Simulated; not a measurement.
Carrier doping in hypothetical P4_2/mnm MgO

The parent structure is MgO (space group P4_2/mnm, No. 136; a hypothetical phase, not in the database extracts checked).

```
CELL_PARAMETERS angstrom
      5.56514     0.00000     0.00000
      0.00000     5.56514     0.00000
      0.00000     0.00000     3.29250
ATOMIC_POSITIONS crystal
  Mg 0.32098 0.67902 0.00000
  Mg 0.67902 0.32098 0.00000
  Mg 0.82098 0.82098 0.50000
  Mg 0.17902 0.17902 0.50000
  O  0.31675 0.31675 0.00000
  O  0.68325 0.68325 0.00000
  O  0.18325 0.81675 0.50000
  O  0.81675 0.18325 0.50000
```

Carriers are added at fixed cell with a uniform background, and the atoms are relaxed at each doping; the Fermi–Dirac width is that of 300 K.

Level of theory: PBE, spin-orbit coupling left out, no spin polarisation (holes in flat O 2p bands can turn magnetic, which was not tried).

Notes on the quantities. Fermi level from band edge: Fermi level relative to the doped band's edge (positive inside the band; to 0.05 eV).

| change | gap between the host's bands | Fermi level from band edge |
|---|---|---|
| undoped | 3.38 eV | – |
| electrons 2.0×10^21 cm⁻³ | 3.29 eV | +1.25 eV |
| electrons 3.0×10^21 cm⁻³ | 3.25 eV | +1.50 eV |
| electrons 5.0×10^21 cm⁻³ | (withheld) | +1.95 eV |
| electrons 1.0×10^22 cm⁻³ | 2.96 eV | +2.70 eV |
| holes 2.0×10^21 cm⁻³ | 3.50 eV | +0.05 eV |
| holes 3.0×10^21 cm⁻³ | 3.56 eV | +0.10 eV |
| holes 5.0×10^21 cm⁻³ | 3.67 eV | +0.10 eV |
| holes 1.0×10^22 cm⁻³ | (withheld) | +0.15 eV |

Task: What belongs in the blanks?

Result: 
- electrons 5.0×10^21 cm⁻³, gap between the host's bands: 3.16 eV
- holes 1.0×10^22 cm⁻³, gap between the host's bands: 3.95 eV

Charged cell with a jellium background: band edges are those of the host's band count, energies are not comparable with the neutral cell, and many-body gap narrowing is missing. No phonon test of stability was made.
